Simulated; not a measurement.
The parent structure is Tm in the hcp (Mg type) structure (space group P6_3/mmc, No. 194; a = 3.6680 Å, c = 5.9693 Å; ferromagnetic). Axes: x lies along a and z along c of the hexagonal cell.

Method: PBE, no spin-orbit coupling.

Before the change:

- Shortest interatomic distance = 366.0 pm
- Largest site moment = 1.18 μB

It is then changed as follows: a free-standing slab of 6 layers (6 atoms, 1 a layer) is cut normal to the z axis, with 15 Å of vacuum and the in-plane cell held at bulk.

Q: What happens to the change of the spacing d23 from its bulk value of 2.985 Å, excess energy per area of both faces, shortest interatomic distance, change of the spacing d12 from its bulk value of 2.985 Å and largest site moment?

A: The change of the spacing d23 from its bulk value of 2.985 Å amounts to -0.3 %; the excess energy per area of both faces (slab less bulk energy over the cell's area: twice a surface energy) is 1.3 J/m² (uncertain by up to 0.08 J/m²); the shortest interatomic distance drops by 5.5 pm (366.0 pm → 360.5 pm); the change of the spacing d12 from its bulk value of 2.985 Å comes out as -2.3 %; the largest site moment is nearly the same (1.18 μB against 1.14 μB).

The magnetic state is the one reached from the starting moments; the real material's order can differ, and small cells can't hold many antiferromagnetic ones. Open 4f shells without U are poorly described, and the f state was not checked. The excess energy carries the mismatch between the slab's and the bulk's meshes. No phonon test of stability was made.
